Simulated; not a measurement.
Substrate model: Mo(110), 3x3 cell, 3 layers, lowest layer fixed; cell 9.4 x 8.1 Å at 55°; about 4 Å thick over the host's atoms, 9 atoms held. Computed with PBE-D3(BJ) (plane waves to 420 eV, PAW). Sampling: 4x4x1 k points. The slab states were run without spin polarisation. No Hubbard U. Results hold for this slab, coverage and mesh. Each barrier is the saddle point's height over the relaxed start (climbing-image NEB, finished by a saddle search where needed); no vibrational corrections are included. A partial Hessian shows a single imaginary mode at the top, within the atoms moved. The ends were relaxed from one prepared geometry each.

Structure at the top of the path for: the adsorbed fragment of B2H6 loses a further H (ending with Mo(9)-H(a5), Mo(15)-H(a5), Mo(18)-H(a4), Mo(24)-H(a5)), starting from the product of an earlier step (B2H6 dissociates at its B-H bond, H on Mo and B on Mo (to a Mo site 2.7 Å from the first)). Labels count the atoms below from 0, and a0 is the first B. The H that leaves boron is a5. Another H, a4, already on Mo, moves to a different site before the top. Only one image lies between the start and the top, so a separate barrier for that hop could be missed.

```yaml
crystal:
  lattice:
    - [9.39240, 0.00000, 0.00000]
    - [4.69620, 6.64143, 0.00000]
    - [0.00000, 0.00000, 21.50000]
  atoms:
    - { symbol: Mo, position: [0.99016, 0.00640, 0.24965] }
    - { symbol: Mo, position: [0.16608, 0.00171, 0.14684] }
    - { symbol: Mo, position: [0.00000, 0.00000, 0.04651] }
    - { symbol: Mo, position: [0.00184, 0.33859, 0.24803] }
    - { symbol: Mo, position: [0.16967, 0.33181, 0.14497] }
    - { symbol: Mo, position: [0.00000, 0.33333, 0.04651] }
    - { symbol: Mo, position: [0.00214, 0.66515, 0.24674] }
    - { symbol: Mo, position: [0.16515, 0.66738, 0.14691] }
    - { symbol: Mo, position: [0.00000, 0.66667, 0.04651] }
    - { symbol: Mo, position: [0.32697, 0.00293, 0.25210] }
    - { symbol: Mo, position: [0.50150, 0.99764, 0.14627] }
    - { symbol: Mo, position: [0.33333, 0.00000, 0.04651] }
    - { symbol: Mo, position: [0.33154, 0.33895, 0.24550] }
    - { symbol: Mo, position: [0.49871, 0.33352, 0.14599] }
    - { symbol: Mo, position: [0.33333, 0.33333, 0.04651] }
    - { symbol: Mo, position: [0.33494, 0.66197, 0.24773] }
    - { symbol: Mo, position: [0.49949, 0.66606, 0.14829] }
    - { symbol: Mo, position: [0.33333, 0.66667, 0.04651] }
    - { symbol: Mo, position: [0.66287, 0.00001, 0.24815] }
    - { symbol: Mo, position: [0.83183, 0.00119, 0.14556] }
    - { symbol: Mo, position: [0.66667, 0.00000, 0.04651] }
    - { symbol: Mo, position: [0.66246, 0.33464, 0.24773] }
    - { symbol: Mo, position: [0.83266, 0.33321, 0.14586] }
    - { symbol: Mo, position: [0.66667, 0.33333, 0.04651] }
    - { symbol: Mo, position: [0.66750, 0.66286, 0.24975] }
    - { symbol: Mo, position: [0.83228, 0.66693, 0.14719] }
    - { symbol: Mo, position: [0.66667, 0.66667, 0.04651] }
    - { symbol: B, position: [0.10387, 0.11099, 0.32530] }
    - { symbol: B, position: [0.86677, 0.28758, 0.32158] }
    - { symbol: H, position: [0.88069, 0.90165, 0.29895] }
    - { symbol: H, position: [0.14983, 0.07057, 0.37866] }
    - { symbol: H, position: [0.54670, 0.90671, 0.29986] }
    - { symbol: H, position: [0.28462, 0.86346, 0.30882] }
    - { symbol: H, position: [0.85963, 0.46993, 0.31752] }
    - { symbol: H, position: [0.78847, 0.31437, 0.36918] }
```

| Item | Result |
|---|---|
| Forward barrier | 0.34 eV |
| Backward barrier | 0.52 eV |
| Path length | 5.33 Å |
| Band iterations | 14 |
| Movable images | 5 |
| Barrier without the D3 term at these geometries | 0.35 eV |
| Cost of this run | about 4 core-hours (a rough figure) |
